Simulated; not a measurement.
Wall time of one geometry of hexadecane (C16H34) on 72 threads on Grace (Neoverse V2), one socket. The chain is straight (all-trans) and symmetric, which can shorten runs, above all CCSD(T); bent conformers without symmetry can take much longer. Gaussian bases, the program's default integral fits or Cholesky factors (RI-MP2: def2-universal-jkfit and cc-pVTZ-RIFIT), frozen core in RI-MP2 and CCSD(T), an otherwise idle machine; small jobs can leave threads idle. Runs that failed, didn't converge or took under half a second are not listed.

```json
[
 {"level/basis": "PBE/def2-TZVPD", "basis functions": "898", "asked for": "energy and forces", "time": "3.2 s"},
 {"level/basis": "r2SCAN/def2-TZVPD", "basis functions": "898", "asked for": "energy and forces", "time": "4.7 s"},
 {"level/basis": "RI-MP2/cc-pVTZ", "basis functions": "956", "asked for": "energy", "time": "5.3 s"},
 {"level/basis": "PBE0/def2-TZVPD", "basis functions": "898", "asked for": "energy and forces", "time": "6.0 s"},
 {"level/basis": "wB97M-V/def2-TZVPD", "basis functions": "898", "asked for": "energy and forces", "time": "13 s"},
 {"level/basis": "CCSD(T)/cc-pVDZ", "basis functions": "394", "asked for": "energy", "time": "63 s"}
]
```
